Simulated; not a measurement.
# What Nb interstitial (started 1.74 Å from the nearest host atom), symmetric start does to Nb

Consider an 8-atom supercell of Nb in the bcc (W type) structure (space group Im-3m, No. 229; a = 3.3096 Å) at its relaxed geometry.

Perturbation: a neutral Nb interstitial (started 1.74 Å from the nearest host atom), symmetric start, atoms relaxed at fixed cell.

The values are results of PBE, scalar-relativistic without spin-orbit coupling, earlier PAW set, not measurements. Settings: 7×7×7 k-points, 0.05 eV Fermi–Dirac smearing.

| quantity | base | changed | shift |
|---|---|---|---|
| pressure | 0.4 GPa | 43.5 GPa | +43.16 GPa |
| largest displacement of a host atom from its site in the perfect cell | – | 0.50 Å | – |
| final site of the added atom | – | 14 Nb at 2.16–3.70 Å | – |

Final structure:

```xyz
9
Lattice="-3.3096 3.3096 3.3096 3.3096 -3.3096 3.3096 3.3096 3.3096 -3.3096" Properties=species:S:1:pos:R:3 pbc="T T T"
Nb    -0.5024     0.0608     0.0000
Nb     1.6548     1.7447    -1.6842
Nb     1.6548    -1.6217     1.6837
Nb     3.8120     0.0608     0.0000
Nb    -1.6548     1.6879     1.6259
Nb     0.0007     3.3702     0.0000
Nb    -0.0007     0.0606     3.3096
Nb     1.6548     1.7447     1.6842
Nb     1.6548     0.0628     0.0000
```

The cell is small, so the values are those of an ordered compound at a high defect concentration; dilute-limit values will differ. The defect started on the symmetric site and kept its symmetry, so it may sit on a saddle. The final runs are not spin-polarised. The defect cell is not spin-polarised.
